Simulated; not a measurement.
HfIr3 (Pm-3m), PBEsol, DFPT electron-phonon coupling, linearised Boltzmann equation: phonon-limited resistivity 10.6 μΩ·cm at 300 K, 14.1 μΩ·cm at 400 K, current-weighted mean free path 9.5 nm, Drude plasma energy 6.18 eV.

Task: Estimate the resistivity of a 20 nm square wire with diffuse walls from ρ ≈ ρ₀(1 + 3ℓ/4d).

Result: 1 + 0.75 × 9.5/20 = 1.36, so ρ ≈ 14.4 μΩ·cm and a line 1 μm long has 359 Ω. The formula is the free-electron limit for d well above ℓ; grain boundaries add to it.

Task: What is the classical skin depth at 1 GHz (nonmagnetic, μ₀ = 1.257×10⁻⁶ H/m)?

Result: δ = √(ρ/(π f μ₀)) = 5180 nm.

Task: Estimate the electronic thermal conductivity at 300 K by the Wiedemann-Franz law (L₀ = 2.44×10⁻⁸ W·Ω/K²).

Result: L₀T/ρ = 2.44×10⁻⁸ × 300/(10.6×10⁻⁸) = 69.1 W/(m·K). Inelastic scattering puts the true Lorenz number somewhat under L₀ near and below the Debye temperature.

A metal at this level (no band gap). Only scattering by harmonic phonons is included (no impurities, grain boundaries, electron-electron scattering or thermal expansion). Spin-orbit coupling is left out, which matters with elements this heavy. Halving the electron mesh (24x24x24) moves the resistivity by up to 2 % at 300 K, the mean free path by up to 2 %. Smearing 0.20 eV; phonons on a 4x4x4 q mesh, which this run doesn't test.

Formula and space group known from diffraction (Crystallography Open Database), not checked to be the room-temperature form: HfIr3 (Pm-3m).
